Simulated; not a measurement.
Consider a 16-atom cell of (Al,Si)(N,C) started in the wurtzite structure, site fractions Al 0.500, Si 0.500, N 0.500, C 0.500, short-range order -0.17 among the nearest mixed sites (0 is random, a negative value favours unlike neighbours), space group P1 at the end. Its start:

```yaml
crystal:
  lattice:
    - [6.22829, -0.00353, 0.00130]
    - [-0.00306, 5.39191, -0.00334]
    - [0.00106, -0.00313, 5.04808]
  atoms:
    - { symbol: Al, position: [0.99557, 0.33071, 0.99616] }
    - { symbol: Al, position: [0.50418, 0.33070, 0.00268] }
    - { symbol: Al, position: [0.25054, 0.84040, 0.00035] }
    - { symbol: Si, position: [0.75200, 0.83547, 0.99636] }
    - { symbol: Si, position: [0.24642, 0.16579, 0.50299] }
    - { symbol: Si, position: [0.75600, 0.15834, 0.49908] }
    - { symbol: Si, position: [0.50016, 0.67099, 0.50104] }
    - { symbol: Al, position: [0.99902, 0.66923, 0.50290] }
    - { symbol: C, position: [0.00230, 0.32350, 0.38392] }
    - { symbol: N, position: [0.49370, 0.34125, 0.39589] }
    - { symbol: C, position: [0.26414, 0.83934, 0.38837] }
    - { symbol: C, position: [0.73663, 0.82956, 0.36441] }
    - { symbol: N, position: [0.25543, 0.17616, 0.86051] }
    - { symbol: C, position: [0.74552, 0.15023, 0.86346] }
    - { symbol: N, position: [0.50839, 0.66343, 0.86409] }
    - { symbol: N, position: [0.98999, 0.67489, 0.88578] }
```

The mixing enthalpy is taken against the end members in the wurtzite type (which need not be the stable form of CSi), relaxed in the same cell and mesh.

The numbers are results of PBE (plane waves to 420 eV, PAW), not measurements. Scalar-relativistic, without spin–orbit coupling; PBE gaps are too small against experiment. Its k-point mesh 3×4×4, Fermi–Dirac width 0.01 eV.

```tsv
end member	weight	volume per atom (Å³)	PBE gap (eV)
AlN	0.500	10.64	4.03
CSi	0.500	10.50	2.31
```

Task: Predict the alloy's volume, bond lengths, mixing enthalpy and gap.

Result: 
- volume per atom: 10.63 Å³
- Al–N bonds (within 1.22 times the sum of covalent radii): 1.944 Å on average, from 1.888 to 1.997 (9)
- C–Si bonds (within 1.22 times the sum of covalent radii): 1.847 Å on average, from 1.822 to 1.879 (9)
- Al–C bonds (within 1.22 times the sum of covalent radii): 1.975 Å on average, from 1.931 to 2.000 (7)
- N–Si bonds (within 1.22 times the sum of covalent radii): 1.864 Å on average, from 1.800 to 1.966 (7)
- mixing enthalpy per site of the first mixed sublattice: 257 meV
- departure of the mean lattice parameter from Vegard's line: +0.2 %
- PBE gap over the mesh and listed points off it: 3.16 eV
